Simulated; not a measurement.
**CdS: response to strain**

The reference is CdS in the wurtzite structure (space group P6_3mc, No. 186; a = 4.1962 Å, c = 6.8295 Å). Axes: x lies along a and z along c of the hexagonal cell.

Strains are applied to the cell and any free atomic positions relax; under stress the whole cell relaxes.

Level of theory: PBE/PAW, spin-orbit coupling left out.

Candidates:
(a) tensor shear ε_xz = −3.53 %
(b) uniaxial stress, 1 GPa tension along z
(c) isotropic strain +1.37 %

Notes on the quantities. energy relative to the base: free energy F.

Q: Order them by energy relative to the base, highest first.

A: (c) isotropic strain +1.37 % (+7.0 meV/atom), (a) tensor shear ε_xz = −3.53 % (+6.1 meV/atom), (b) uniaxial stress, 1 GPa tension along z (+1.2 meV/atom)

Beyond what the load breaks, stability against distortions was not tested.
